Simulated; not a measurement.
Al on a cation site across 6 hosts. All values below come from PBE, PAW (plane waves to 420 eV). Charged cells are image-corrected; levels hold to tenths of an eV, spin–orbit coupling is left out, only levels at least 0.1 eV inside the gap count, hosts with a level within 0.25 eV of an edge are left out, and each defect is the lowest state found from one start.

```csv
host,site at the start,"sites, k-points",gap (eV),localised charge states,levels above the VBM (eV)
zinc-blende GaP,the Ga site,"64, 2×2×2 shifted",1.57,0,none; 0 throughout
metastable zinc-blende GaN,the Ga site,"64, 2×2×2 shifted",1.54,0,none; 0 throughout
metastable 2H silicon carbide,the Si site,"96, 2×2×2 shifted",2.31,−1,none; −1 throughout
beta Ga2O3,the Ga(2) site,"120, 2×2×2 shifted",2.01,0,none; 0 throughout
alpha quartz,the Si site,"243, Γ-point",5.68,"0, −1",(0/−1) 0.75
wurtzite ZnO,the Zn site,"96, 2×2×2 shifted",0.74,+1,none; +1 throughout
```

The lowest level as a share of the gap: alpha quartz: 0.75 / 5.68 = 0.13. No deep level in zinc-blende GaP, metastable zinc-blende GaN, metastable 2H silicon carbide, beta Ga2O3, wurtzite ZnO. Al is still a dopant in two of these: a shallow acceptor in silicon carbide and a shallow donor in ZnO, whose levels near the band edges aren't counted here. In quartz, PBE is known to spread the hole of neutral Al over several oxygens, where experiment finds it on one, so the level comes out too close to the valence band.
